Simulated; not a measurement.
Results of PBE0 form with 20 % exact exchange (PAW) for SrHfN₂ (R-3m, No. 166; start mp-9383).

Run with plane-wave cutoff 460 eV, 8×8×8 k mesh, Fermi–Dirac smearing 0.01 eV, scalar-relativistic PAW data made under PBE.

Cell (relaxed with PBEsol):

HfSrN2 is taken in the trigonal space group R-3m, hexagonal axes (No. 166), Pearson symbol hR4. Cell: a = 3.320 Å, b = 3.320 Å, c = 17.583 Å, α = 90.00°, β = 90.00°, γ = 120.00°. Sr on 3a has 6 N at 2.603 Å (octahedral). Hf on 3b is surrounded by 6 N at 2.245 Å (octahedral). N on 6c is surrounded by 3 Hf at 2.245 Å and 3 Sr at 2.603 Å (octahedral). (Neighbours: up to the widest gap in distance over summed covalent radii, below 1.35, at either atom; cation-cation and far metal-metal contacts left out.)
(The calculation used a cell of 4 atoms; values per cell refer to that cell.)

Question: What does this level give for the band gap, smallest direct gap on the k points sampled and Γ–Γ gap?

Answer: 
- band gap: 1.48 eV (on the SCF k mesh)
- smallest direct gap on the k points sampled: 2.12 eV
- Γ–Γ gap: 3.87 eV

Note: cell and atoms aren't relaxed at this level (largest force 0.04 eV/Å, pressure 3.6 GPa).

Spin–orbit coupling is not included.

Static lattice: no zero-point or thermal effects.

A start named mp-… is a Materials Project structure, which can be a computed phase never made.
